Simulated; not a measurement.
Start of a relaxation of Al-slab on ZrS2 (a run towards one local minimum of the spacing) (ZrS2 octahedral (1T); layers strained to one cell):

```xyz
40
Lattice="7.2978 0.0000 0.0000 -3.6489 6.3201 0.0000 0.0000 0.0000 30.7630" Properties=species:S:1:pos:R:3 pbc="T T T"
S      1.8245     1.0534     9.0000
S      0.0000     4.2134     9.0000
S      5.4734     1.0534     9.0000
S      3.6489     4.2134     9.0000
Zr     0.0000     0.0000    10.4500
Zr    -1.8245     3.1601    10.4500
Zr     3.6489     0.0000    10.4500
Zr     1.8245     3.1601    10.4500
S      0.0000     2.1067    11.9000
S     -1.8245     5.2668    11.9000
S      3.6489     2.1067    11.9000
S      1.8245     5.2668    11.9000
Al     1.5638     0.3010    14.8000
Al     1.0426     3.0096    14.8000
Al     0.5213     5.7182    14.8000
Al     3.6489     2.1067    14.8000
Al     3.1277     4.8153    14.8000
Al     6.2553     1.2038    14.8000
Al    -1.5638     3.9125    14.8000
Al     2.0851     1.8057    17.1210
Al     1.5638     4.5144    17.1210
Al     4.6915     0.9029    17.1210
Al     4.1702     3.6115    17.1210
Al     0.0000     0.0000    17.1210
Al    -0.5213     2.7086    17.1210
Al    -1.0426     5.4172    17.1210
Al     3.1277     0.6019    19.4419
Al     2.6064     3.3105    19.4419
Al     2.0851     6.0192    19.4419
Al     5.2127     2.4077    19.4419
Al    -2.6064     5.1163    19.4419
Al     0.5213     1.5048    19.4419
Al     0.0000     4.2134    19.4419
Al     1.5638     0.3010    21.7628
Al     1.0426     3.0096    21.7628
Al     0.5213     5.7182    21.7628
Al     3.6489     2.1067    21.7628
Al     3.1277     4.8153    21.7628
Al     6.2553     1.2038    21.7628
Al    -1.5638     3.9125    21.7628
```

The numbers are results of PBE+D3(BJ) (plane waves to 420 eV, PAW), not measurements. No spin–orbit coupling. Its k-point mesh 5×5×1, Fermi–Dirac width 0.05 eV. A dipole correction is on.

Held fixed: the whole cell; x and y of atoms 27, 28, 29, 30, 31, 32, 33, 34, 35, 36, 37, 38, 39, 40 are held; free forces relaxed under 0.02 eV/Å.

Task: What does it relax into, and how much energy is released?

Result: The energy falls by 0.527 eV, and the end has space group P3, which the start had and the run cannot lower; the largest move of an atom within the cell is 0.316 Å (S12).

```xyz
40
Lattice="7.2978 0.0000 0.0000 -3.6489 6.3201 0.0000 0.0000 0.0000 30.7630" Properties=species:S:1:pos:R:3 pbc="T T T"
S      1.8212     1.0431     9.2174
S      0.0000     4.2134     9.1792
S      5.4839     1.0557     9.2174
S      3.6416     4.2213     9.2174
Zr     0.0000     0.0000    10.6792
Zr    -1.8124     3.1733    10.6361
Zr     3.6544    -0.0171    10.6361
Zr     1.8069     3.1639    10.6361
S     -0.0088     2.1176    12.2160
S     -1.8106     5.2689    12.2160
S      3.6489     2.1067    12.1418
S      1.8194     5.2537    12.2160
Al     1.5724     0.2916    14.7084
Al     1.0276     3.0006    14.6278
Al     0.5365     5.7097    14.6278
Al     3.6489     2.1067    14.5407
Al     3.1153     4.8126    14.7084
Al     6.2591     1.2159    14.7084
Al    -1.5641     3.9299    14.6278
Al     2.0888     1.8107    17.0293
Al     1.5585     4.5170    17.0157
Al     4.6853     0.9036    17.0293
Al     4.1726     3.6058    17.0293
Al     0.0000     0.0000    17.0808
Al    -0.5164     2.7119    17.0157
Al    -1.0422     5.4114    17.0157
Al     3.1276     0.6019    19.3389
Al     2.6064     3.3105    19.3389
Al     2.0851     6.0192    19.3430
Al     5.2127     2.4077    19.3389
Al    -2.6064     5.1163    19.3430
Al     0.5213     1.5048    19.3430
Al     0.0000     4.2134    19.3396
Al     1.5638     0.3010    21.7024
Al     1.0425     3.0096    21.7077
Al     0.5213     5.7182    21.7077
Al     3.6489     2.1067    21.6904
Al     3.1276     4.8153    21.7024
Al     6.2553     1.2038    21.7024
Al    -1.5638     3.9125    21.7077
```
